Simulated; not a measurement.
Results of PBEsol (plane waves, PAW) for cubic perovskite SrVO₃.

Run with plane-wave cutoff 520 eV, 14×14×14 k mesh, Fermi–Dirac smearing 0.05 eV, no spin polarisation, scalar-relativistic PAW data made under PBE.

Pressure at four volumes; x = ln(V/11.058 Å³). One pressure is withheld.

```tsv
V (Å³/atom)	x	P (GPa)
10.395	-0.0618	14.20
11.058	0.0000	0.00
11.501	0.0393	-7.19
11.722	0.0583	?
```

### Question
Pass a parabola P(x) through the three rows shown, estimate the bulk modulus and its pressure derivative near zero pressure, and predict the withheld pressure.

### Answer
Slopes between the rows: (0.00 − (14.20))/(0.0000 − (-0.0618)) = -229.77 and (-7.19 − (0.00))/(0.0393 − (0.0000)) = -182.95 GPa. Their difference over the span 0.1011 is c = 46.82/0.1011 = 463.1 GPa, so P(x) = 14.20 + (-229.77)(x − (-0.0618)) + 463.1 (x − (-0.0618))(x − (0.0000)). At the middle row B = −dP/dx = −[-229.77 + 463.1 × 0.0618] = 201.2 GPa, and B′ = dB/dP = 2c/B = 4.6. At x = 0.0583 the parabola gives -10.15 GPa; the run gives -10.24 GPa. The Birch–Murnaghan fit to the energies at all volumes has B0 = 200 GPa and B′ = 4.4.

Note: each volume is a single point of the ideal cubic cell, which has no other free parameter; distorted cells were not tried.

The program is a first-principles code.
